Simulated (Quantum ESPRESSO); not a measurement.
## Input and output of a self-consistent single point for La (Fm-3m, 1 atom in the cell) (Quantum ESPRESSO)

Computed with PBEsol, PseudoDojo standard norm-conserving (PBESOL) pseudopotentials (plane waves; Quantum ESPRESSO).

The input file:

```fortran
&CONTROL
  calculation = 'scf'
  prefix = 'run'
  outdir = './tmp'
  pseudo_dir = './'
  tprnfor = .true.
  tstress = .true.
/
&SYSTEM
  ibrav = 2
  celldm(1) = 10.0533429830
  nat = 1
  ntyp = 1
  ecutwfc = 110
  occupations = 'smearing'
  smearing = 'cold'
  degauss = 0.0099958
/
&ELECTRONS
  conv_thr = 1.0d-10
  mixing_beta = 0.5
/
ATOMIC_SPECIES
La   138.9055  La.upf
ATOMIC_POSITIONS {angstrom}
La    0.0000000000    0.0000000000    0.0000000000
K_POINTS {automatic}
7 7 7  0 0 0
```

Output (repeated stretches shortened):

```
     G-vector sticks info
     --------------------
     sticks:   dense  smooth     PW     G-vecs:    dense   smooth      PW
     Sum        1531    1531    439                39597    39597    6183

     bravais-lattice index     =            2
     lattice parameter (alat)  =      10.0533  a.u.
     unit-cell volume          =     254.0221 (a.u.)^3
     number of atoms/cell      =            1
     number of atomic types    =            1
     number of electrons       =        11.00
     number of Kohn-Sham states=           10
     kinetic-energy cutoff     =     110.0000  Ry
     charge density cutoff     =     440.0000  Ry
     scf convergence threshold =      1.0E-10
     mixing beta               =       0.5000
     number of iterations used =            8  plain     mixing
     Exchange-correlation= PBESOL
                           (   1   4  10   8   0   0   0)

     crystal axes: (cart. coord. in units of alat)
               a(1) = (  -0.500000   0.000000   0.500000 )
               a(2) = (   0.000000   0.500000   0.500000 )
               a(3) = (  -0.500000   0.500000   0.000000 )

     reciprocal axes: (cart. coord. in units 2 pi/alat)
               b(1) = ( -1.000000 -1.000000  1.000000 )
               b(2) = (  1.000000  1.000000  1.000000 )
               b(3) = ( -1.000000  1.000000 -1.000000 )

     ./La.upf
     Pseudo is Norm-conserving + core correction, Zval = 11.0
     Using radial grid of 1812 points,  8 beta functions with:

     atomic species   valence    mass     pseudopotential
     La               11.00   138.90550     La( 1.00)

     48 Sym. Ops., with inversion, found

   Cartesian axes

     site n.     atom                  positions (alat units)
         1        La     tau(   1) = (   0.0000000   0.0000000   0.0000000  )

     number of k points=    20  Marzari-Vanderbilt smearing, width (Ry)=  0.0100
                       cart. coord. in units 2pi/alat
        k(    1) = (   0.0000000   0.0000000   0.0000000), wk =   0.0058309
        k(    2) = (  -0.1428571   0.1428571  -0.1428571), wk =   0.0466472
        k(    3) = (  -0.2857143   0.2857143  -0.2857143), wk =   0.0466472
   [... 17 lines left out ...]

     Dense  grid:    39597 G-vectors     FFT dimensions: (  48,  48,  48)

     Initial potential from superposition of free atoms

     starting charge      10.9919, renormalised to      11.0000

     Self-consistent Calculation

     iteration #  1     ecut=   110.00 Ry     beta= 0.50
     Davidson diagonalization with overlap
     ethr =  1.00E-02,  avg # of iterations =  5.5

     Threshold (ethr) on eigenvalues was too large:
     Diagonalizing with lowered threshold

     Davidson diagonalization with overlap
     c_bands:  4 eigenvalues not converged
     c_bands:  2 eigenvalues not converged
     c_bands:  3 eigenvalues not converged
     c_bands:  1 eigenvalues not converged
     c_bands:  1 eigenvalues not converged
     c_bands:  1 eigenvalues not converged
   [... 2 lines left out ...]
     c_bands:  1 eigenvalues not converged
     c_bands:  5 eigenvalues not converged
     c_bands:  1 eigenvalues not converged
     c_bands:  3 eigenvalues not converged
     c_bands:  1 eigenvalues not converged
     ethr =  2.09E-05,  avg # of iterations = 23.4

     total energy              =     -70.22299202 Ry
     estimated scf accuracy    <       0.00144076 Ry

     iteration #  2     ecut=   110.00 Ry     beta= 0.50
     Davidson diagonalization with overlap
     c_bands:  1 eigenvalues not converged
     c_bands:  1 eigenvalues not converged
     c_bands:  1 eigenvalues not converged
     ethr =  1.31E-05,  avg # of iterations = 10.8

     total energy              =     -70.22371142 Ry
     estimated scf accuracy    <       0.00007390 Ry

     iteration #  3     ecut=   110.00 Ry     beta= 0.50
     Davidson diagonalization with overlap
     c_bands:  3 eigenvalues not converged
     c_bands:  1 eigenvalues not converged
     c_bands:  2 eigenvalues not converged
     c_bands:  1 eigenvalues not converged
     ethr =  6.72E-07,  avg # of iterations = 13.1

     total energy              =     -70.22378515 Ry
     estimated scf accuracy    <       0.00002400 Ry

   [... 3 blocks of this kind left out ...]

     iteration #  7     ecut=   110.00 Ry     beta= 0.50
     Davidson diagonalization with overlap
     ethr =  2.49E-10,  avg # of iterations =  2.6

     total energy              =     -70.22379225 Ry
     estimated scf accuracy    <          4.9E-10 Ry

     iteration #  8     ecut=   110.00 Ry     beta= 0.50
     Davidson diagonalization with overlap
     c_bands:  1 eigenvalues not converged
     ethr =  4.43E-12,  avg # of iterations = 10.8

     End of self-consistent calculation

          k = 0.0000 0.0000 0.0000 (  4957 PWs)   bands (ev):

   -21.9747  -4.9334  -4.9334  -4.9334   7.6481  12.1318  12.3756  12.3756
    12.3756  12.6025

          k =-0.1429 0.1429-0.1429 (  4948 PWs)   bands (ev):

   -21.9406  -5.2141  -4.9666  -4.9666   8.2115  11.5179  12.4014  12.4015
    12.6128  12.6139

   [... 18 blocks of this kind left out ...]

     the Fermi energy is    10.8484 ev

!    total energy              =     -70.22379225 Ry
     estimated scf accuracy    <          8.2E-12 Ry
     smearing contrib. (-TS)   =       0.00011703 Ry
     internal energy E=F+TS    =     -70.22390929 Ry

     The total energy is F=E-TS. E is the sum of the following terms:
     one-electron contribution =      -5.77688093 Ry
     hartree contribution      =       7.36374179 Ry
     xc contribution           =     -16.62829881 Ry
     ewald contribution        =     -55.18247133 Ry

     convergence has been achieved in   8 iterations

     Forces acting on atoms (cartesian axes, Ry/au):

     atom    1 type  1   force =     0.00000000    0.00000000    0.00000000

     Total force =     0.000000     Total SCF correction =     0.000000

          total   stress  (Ry/bohr**3)                   (kbar)     P=      -30.08
  -0.00020450  -0.00000000  -0.00000000          -30.08       -0.00       -0.00
  -0.00000000  -0.00020450   0.00000000           -0.00      -30.08        0.00
  -0.00000000   0.00000000  -0.00020450           -0.00        0.00      -30.08

   JOB DONE.
```

The run converged in 8 iterations.

The starting cell comes from a database of published, mostly measured structures (it also holds non-ambient and calculated ones), without a prior relaxation at this level. With a pressure of about -3 GPa the cell is away from its equilibrium volume at this level.
